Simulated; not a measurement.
**Ru, response to strain**

Base system: Ru in the hcp (Mg type) structure (space group P6_3/mmc, No. 194; a = 2.704 Å, c = 4.263 Å; relaxed with 0.1 eV smearing).

Strains are applied to the cell and any free atomic positions relax.

Computed with an electronic-structure code, r2SCAN, PAW, cutoff 500 eV, scalar-relativistic without spin-orbit coupling.

Candidates:
(a) isotropic strain +2.00 %
(b) isotropic strain +0.50 %
(c) isotropic strain +1.50 %
(d) isotropic strain +3.00 %

Notes on the quantities. energy relative to the base: free energy F.

Problem. Order them by energy relative to the base, lowest first.

Solution. (b) isotropic strain +0.50 % (+3.1 meV/atom), (c) isotropic strain +1.50 % (+27 meV/atom), (a) isotropic strain +2.00 % (+47 meV/atom), (d) isotropic strain +3.00 % (+103 meV/atom)

Stability against distortions was not tested. All final runs are without spin polarisation.
